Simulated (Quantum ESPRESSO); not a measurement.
Several settings converged on InSb (R3m, 2 atoms in the cell)

```xyz
2
Lattice="0.0000 3.2303 3.2303 3.2303 0.0000 3.2303 3.2303 3.2303 0.0000" Properties=species:S:1:pos:R:3 pbc="T T T"
In     0.0289     0.0289     0.0289
Sb     1.6151     1.6151     1.6151
```

Base method: LDA (PZ), GBRV 1.5 ultrasoft (LDA) pseudopotentials (plane waves; Quantum ESPRESSO 7.5).

Base settings: ecutwfc = 40 Ry; ecutrho = 200 Ry; occupations = smearing; smearing = fermi-dirac; degauss = 0.000734986 Ry; potentials = {In: in_lda_v1.4.uspp.F.UPF, Sb: sb_lda_v1.4.uspp.F.UPF}; K_POINTS = automatic 5 5 5 0 0 0; conv_thr = 1e-11 Ry.

The count of work is k-points × plane waves × bands × iterations; it is no time. Core times come from one kind of shared machine, to one figure; runs under 30 s give none.

**Shifted k-point meshes**

Shifted meshes do not hold Γ, so a gap read on them misses any band edge there.

Only quantities that move along the ladder and can be compared are tabulated.

| K_POINTS | free energy less the last step's (meV/atom) | pressure (GPa) | largest difference of a force vector from the last step's (eV/Å) | gap on the mesh (eV) | count of work / last | core time / last (rough) |
|---|---|---|---|---|---|---|
| automatic 2 2 2 1 1 1 | 75.60 | -0.46 | 0.009 | 1.234 | 0.0033 | – |
| automatic 4 4 4 1 1 1 | 2.55 | -0.67 | 0.001 | 0.618 | 0.020 | – |
| automatic 6 6 6 1 1 1 | 0.26 | -0.66 | 0.001 | 0.460 | 0.061 | 0.04 |
| automatic 8 8 8 1 1 1 | 0.06 | -0.65 | 0.000 | 0.400 | 0.14 | 0.09 |
| automatic 10 10 10 1 1 1 | 0.02 | -0.65 | 0.000 | 0.315 | 0.26 | 0.1 |
| automatic 13 13 13 1 1 1 | 0.00 | -0.65 | 0.000 | 0.182 | 0.55 | 0.5 |
| automatic 16 16 16 1 1 1 | 0.00 | -0.65 | 0.000 | 0.098 | 1.0 | 1 |

Coarsest K_POINTS that holds the pressure within 0.05 GPa of the last step, with all finer ones: automatic 4 4 4 1 1 1, at 0.020 of the last step's count of work; the step before is off by 0.19 GPa.

Coarsest K_POINTS that holds the forces within 0.005 eV/Å of the last step, with all finer ones: automatic 4 4 4 1 1 1, at 0.020 of the last step's count of work; the step before is off by 0.009 eV/Å.

**The k-point mesh at a smearing width of 0.3 eV**

In this ladder: degauss = 0.02205 Ry.

Only quantities that move along the ladder and can be compared are tabulated.

| K_POINTS | free energy less the last step's (meV/atom) | pressure (GPa) | largest difference of a force vector from the last step's (eV/Å) | count of work / last |
|---|---|---|---|---|
| automatic 3 3 3 0 0 0 | 210.58 | 1.38 | 0.027 | 0.021 |
| automatic 5 5 5 0 0 0 | 19.40 | -0.15 | 0.008 | 0.066 |
| automatic 7 7 7 0 0 0 | 2.15 | -0.37 | 0.003 | 0.15 |
| automatic 10 10 10 0 0 0 | 0.06 | -0.41 | 0.000 | 0.40 |
| automatic 14 14 14 0 0 0 | 0.00 | -0.42 | 0.000 | 1.0 |

Coarsest K_POINTS that holds the free energy within 2 meV/atom of the last step, with all finer ones: automatic 10 10 10 0 0 0, at 0.40 of the last step's count of work; the step before is off by 2.2 meV/atom.

Coarsest K_POINTS that holds the pressure within 1 GPa of the last step, with all finer ones: automatic 5 5 5 0 0 0, at 0.066 of the last step's count of work; the step before is off by 1.8 GPa.

Coarsest K_POINTS that holds the forces within 0.01 eV/Å of the last step, with all finer ones: automatic 5 5 5 0 0 0, at 0.066 of the last step's count of work; the step before is off by 0.027 eV/Å.

**The mesh under tetrahedron occupations**

In this ladder: occupations = tetrahedra_opt; smearing = default; degauss = default.

Only quantities that move along the ladder and can be compared are tabulated.

| K_POINTS | free energy less the last step's (meV/atom) | pressure (GPa) | largest difference of a force vector from the last step's (eV/Å) | count of work / last | core time / last (rough) |
|---|---|---|---|---|---|
| automatic 4 4 4 0 0 0 | 79.28 | -0.14 | 0.027 | 0.027 | – |
| automatic 5 5 5 0 0 0 | 29.64 | -0.47 | 0.013 | 0.039 | – |
| automatic 6 6 6 0 0 0 | 12.43 | -0.58 | 0.007 | 0.065 | – |
| automatic 9 9 9 0 0 0 | 1.46 | -0.65 | 0.002 | 0.17 | 0.1 |
| automatic 13 13 13 0 0 0 | 0.15 | -0.65 | 0.000 | 0.47 | 0.4 |
| automatic 17 17 17 0 0 0 | 0.00 | -0.65 | 0.000 | 1.0 | 1 |

Coarsest K_POINTS that holds the free energy within 5 meV/atom of the last step, with all finer ones: automatic 9 9 9 0 0 0, at 0.17 of the last step's count of work and about 0.1 of the last step's time; the step before is off by 12 meV/atom.

Coarsest K_POINTS that holds the pressure within 0.1 GPa of the last step, with all finer ones: automatic 6 6 6 0 0 0, at 0.065 of the last step's count of work; the step before is off by 0.18 GPa.

Coarsest K_POINTS that holds the forces within 0.02 eV/Å of the last step, with all finer ones: automatic 5 5 5 0 0 0, at 0.039 of the last step's count of work; the step before is off by 0.027 eV/Å.

On the base run: the starting cell has typed, rounded lattice constants, without a prior relaxation at this level. Its lattice was rescaled by up to half a per cent. One atom was moved a little off its site on purpose. Spin-orbit coupling is off. The run gives no clean gap (levels at the Fermi energy touch, overlap or are partly filled at this smearing), which alone does not show that the compound is a metal.
